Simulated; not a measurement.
The slab is alpha-Al2O3(0001), fully hydroxylated, (sqrt3 x sqrt3)R30 cell, 3 oxygen layers, lowest OH layer fixed; cell 8.3 x 8.3 Å at 120°; about 4 Å thick over the host's atoms, 18 atoms held. All values below come from PBE-D3(BJ) (plane waves to 420 eV, PAW). k mesh 1 x 1 x 1. The slab states were run without spin polarisation. Slab thickness, cell and mesh are as stated and are not converged limits. Energies are static: no zero-point or thermal part. Each state was relaxed from one prepared geometry.

One H2O a cell is brought to the surface left by an earlier step (AlH3 exchanges a ligand with a surface O-H group and H2 forms), after H2 has left. Relaxed result near the molecule:

```
atom     x (Å)   y (Å)  z (Å)
------  ------  ------  -----
O(0)    -6.364  -2.856  6.212
O(1)    -1.681   2.827  6.167
O(2)    -4.062  -1.276  6.172
O(3)    -3.815   4.235  6.241
O(4)    -6.247   0.068  6.126
O(7)    -3.971   1.555  6.334
O(8)    -6.467   2.816  6.119
Al(9)   -2.396   1.416  5.272
Al(10)  -4.744  -2.805  5.358
Al(13)  -2.393   4.167  4.986
Al(14)  -4.835  -0.094  4.905
H(48)   -6.260   5.101  7.120
H(49)   -0.710   2.800  6.275
H(50)   -3.081  -1.293  6.187
H(52)   -6.011  -0.007  7.083
H(54)   -1.607   5.048  7.064
H(55)   -4.689   2.041  5.856
H(56)   -6.170   2.919  7.059
Al(a0)  -3.776   3.034  7.533
H(a1)   -2.694   2.892  8.696
H(a3)   -5.280   3.110  8.231
O(b0)   -5.266  -0.658  8.525
H(b1)   -4.608  -0.933  7.835
H(b2)   -4.813  -0.007  9.083
```

### Question
What is the adsorption energy against the free H2O and the slab before, and how much of it is dispersion?

### Answer
-0.60 eV (negative: bound); the D3 term gives -0.18 eV of it. Its closest contacts to the rest of the cell: O(b0)...H(52) 1.75 Å, H(b1)...O(2) 1.78 Å, H(b1)...H(52) 1.84 Å.

Here AlH3 is the monomer.
